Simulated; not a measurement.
## ZrO2 (Pnma, No. 62, 12 atoms in the cell; start mp-755089; a measured phase of this formula has another space group)

Level of theory: dielectric-dependent PBEsol hybrid (plane waves, PAW).

Settings: plane-wave cutoff 460 eV, 4×6×4 k mesh (along the axes of the cell as run), Fermi–Dirac smearing 0.01 eV, scalar-relativistic PAW data made under PBE.

Cell (relaxed with PBEsol):

```cif
data_O8Zr4
_chemical_formula_sum 'Zr4 O8'
_space_group_name_H-M_alt 'Pnma'
_space_group_IT_number 62
_space_group_name_Hall '-P 2ac 2n'
_cell_length_a 7.64635
_cell_length_b 3.42459
_cell_length_c 5.39372
_cell_angle_alpha 90.000
_cell_angle_beta 90.000
_cell_angle_gamma 90.000
loop_
_atom_site_label
_atom_site_type_symbol
_atom_site_symmetry_multiplicity
_atom_site_Wyckoff_symbol
_atom_site_fract_x
_atom_site_fract_y
_atom_site_fract_z
_atom_site_occupancy
Zr1 Zr 4 c 0.33014 0.25000 0.35671 1
O1 O 4 c 0.10995 0.25000 0.10887 1
O2 O 4 c 0.14277 0.25000 0.63051 1
```

```
Item                                          Result
-------------------------------------------  -------
band gap                                     6.03 eV
smallest direct gap on the k points sampled  6.16 eV
direct gap at Γ                              6.30 eV
```

Note: cell and atoms aren't relaxed at this level (largest force component 0.18 eV/Å, pressure -3.1 GPa).

Spin–orbit coupling is not included.

Computed values are for the static lattice.

A start named mp-… is a Materials Project structure, which need not be a measured phase.

The program is a first-principles code.
